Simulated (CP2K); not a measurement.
**Short convergence ladders for Ni3Si (P4mm, 4 atoms in the cell)**

```yaml
crystal:
  lattice:
    - [3.52755, 0.00000, 0.00000]
    - [0.00000, 3.52755, 0.00000]
    - [0.00000, 0.00000, 3.52755]
  atoms:
    - { symbol: Si, position: [0.00000, 0.00000, 0.01417] }
    - { symbol: Ni, position: [0.00000, 0.50000, 0.50000] }
    - { symbol: Ni, position: [0.50000, 0.00000, 0.50000] }
    - { symbol: Ni, position: [0.50000, 0.50000, 0.00000] }
```

Base method: PBE, GPW, DZVP-MOLOPT-SR-GTH basis, GTH-PBE potentials (GTH_POTENTIALS) (CP2K).

Base settings: CUTOFF = 600 Ry; REL_CUTOFF = 40 Ry; SMEAR/METHOD = GAUSSIAN; SIGMA = 0.1 eV; KPOINTS/SCHEME = MONKHORST-PACK 3 3 3; XC_FUNCTIONAL = PBE; Si/BASIS_SET = DZVP-MOLOPT-SR-GTH-q4; Si/POTENTIAL = GTH-PBE-q4; Ni/BASIS_SET = DZVP-MOLOPT-SR-GTH-q18; Ni/POTENTIAL = GTH-PBE-q18.

Core times come from one kind of shared machine, to one figure; runs under 30 s give none.

**The cutoff of the density grid**

The second cell is the first with its lattice scaled by 0.98.

The mesh stays at the base's, so the ladder's end is converged at best in this setting alone.

Only quantities that move along the ladder and can be compared are tabulated.

| CUTOFF | free energy less the last step's (meV/atom) | energy of the compressed cell less the first (meV/atom) | pressure (GPa) | largest difference of a force vector from the last step's (eV/Å) | core time / last (rough) |
|---|---|---|---|---|---|
| 210 Ry | -298.44 | 56.66 | 7.77 | 0.013 | 0.7 |
| 270 Ry | -156.66 | 49.45 | 5.54 | 0.008 | 0.5 |
| 330 Ry | -57.10 | 38.51 | 3.26 | 0.002 | 0.6 |
| 420 Ry | -10.04 | 25.57 | -0.22 | 0.002 | – |
| 540 Ry | 1.92 | 21.87 | -1.17 | 0.000 | 1 |
| 600 Ry | 1.62 | 22.22 | -1.14 | 0.000 | 0.8 |
| 720 Ry | 0.33 | 21.46 | -1.30 | 0.000 | 1 |
| 900 Ry | -0.92 | 21.69 | -1.26 | 0.000 | 1 |
| 1440 Ry | 0.00 | 21.76 | -1.31 | 0.000 | 1 |

Coarsest CUTOFF that holds the free energy within 5 meV/atom of the last step, with all finer ones: 540 Ry; the step before is off by 10 meV/atom.

Coarsest CUTOFF that holds the pressure within 0.5 GPa of the last step, with all finer ones: 540 Ry; the step before is off by 1.1 GPa.

Coarsest CUTOFF that holds the forces within 0.01 eV/Å of the last step, with all finer ones: 270 Ry; the step before is off by 0.013 eV/Å.

The energy difference between the two cells stays within 1 meV/atom of the last step's from 540 Ry on, the total only from 720 Ry on: much of the error is common to both cells and cancels.

**The setting rel cutoff**

The second cell is the first with its lattice scaled by 0.98.

The mesh stays at the base's, so the ladder's end is converged at best in this setting alone.

Only quantities that move along the ladder and can be compared are tabulated.

```csv
REL_CUTOFF,free energy less the last step's (meV/atom),energy of the compressed cell less the first (meV/atom),pressure (GPa),largest difference of a force vector from the last step's (eV/Å)
20 Ry,-4.80,-110.50,-0.64,0.018
30 Ry,-0.40,41.30,-1.09,0.000
40 Ry,0.01,22.22,-1.14,0.000
50 Ry,0.00,22.20,-1.14,0.000
60 Ry,0.00,22.00,-1.14,0.000
80 Ry,0.00,22.00,-1.14,0.000
100 Ry,0.00,22.00,-1.14,0.000
```

Coarsest REL_CUTOFF that holds the pressure within 0.2 GPa of the last step, with all finer ones: 30 Ry; the step before is off by 0.50 GPa.

Coarsest REL_CUTOFF that holds the free energy within 0.5 meV/atom of the last step, with all finer ones: 30 Ry; the step before is off by 4.8 meV/atom.

Coarsest REL_CUTOFF that holds the energy of the compressed cell less the first within 1 meV/atom of the last step, with all finer ones: 40 Ry; the step before is off by 19 meV/atom.

On the base run: the starting cell has typed, rounded lattice constants, without a prior relaxation at this level. Its lattice was rescaled by up to half a per cent. One atom was moved a little off its site on purpose. Spin polarisation is off. Values carry the incompleteness of an atom-centred basis. Without a gap this mesh is coarse (it stands for a supercell whose shortest vector is 11 Å).

Left out of this page: 1 run of the series unsound by tests on forces, stress, charge or solver warnings.
